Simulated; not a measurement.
Related cells compared by their band gap.

Cell A: GaP (zinc blende, F-43m), 2 atoms in the cell, k-point mesh 10×10×10 on the run's own vectors.
```
CELL_PARAMETERS angstrom
      0.00000     2.75259     2.75259
      2.75259     0.00000     2.75259
      2.75259     2.75259     0.00000
ATOMIC_POSITIONS crystal
  Ga 0.00000 0.00000 0.00000
  P  0.25000 0.25000 0.25000
```

Cell B: GaP (wurtzite, P6₃mc), 4 atoms in the cell; this is a structure built by hand that this text hasn't matched to a measured one, k-point mesh 12×12×6 on the run's own vectors.
```
GaP
1.0
    3.88100     0.00000     0.00000
   -1.94050     3.36105     0.00000
    0.00000     0.00000     6.39457
Ga P
2 2
Direct
  0.33333   0.66667   0.99995
  0.66667   0.33333   0.49995
  0.33333   0.66667   0.37405
  0.66667   0.33333   0.87405
```

All numbers come from an electronic-structure code, plane waves with PAW, the program's default PAW set, cutoff 500 eV. The structures are at rest with PBE; other levels are single points on them. Neutral cells; Fermi-Dirac smearing of at most 0.05 eV in the solids, energies taken to zero width. The lattices are those relaxed with PBE, so at other levels the solids can be strained. The runs are scalar-relativistic, without spin-orbit coupling. A dispersion term ran beside these levels; it doesn't touch the electrons. Gaps are highest filled to lowest empty Kohn-Sham level on the run's k-point mesh, states of defects and surfaces included; edges off the mesh make the true gap smaller, and under 0.08 eV counts as none; a gap is called direct where the least direct separation is within 0.02 eV of it.

### Question
Predict the band gap (eV) of each cell with r2SCAN.

### Answer
```json
[
 {"system": "A", "r2SCAN": "1.90 (indirect)"},
 {"system": "B", "r2SCAN": "1.65 (direct)"}
]
```

With r2SCAN the value of A exceeds that of B by 0.25 eV.
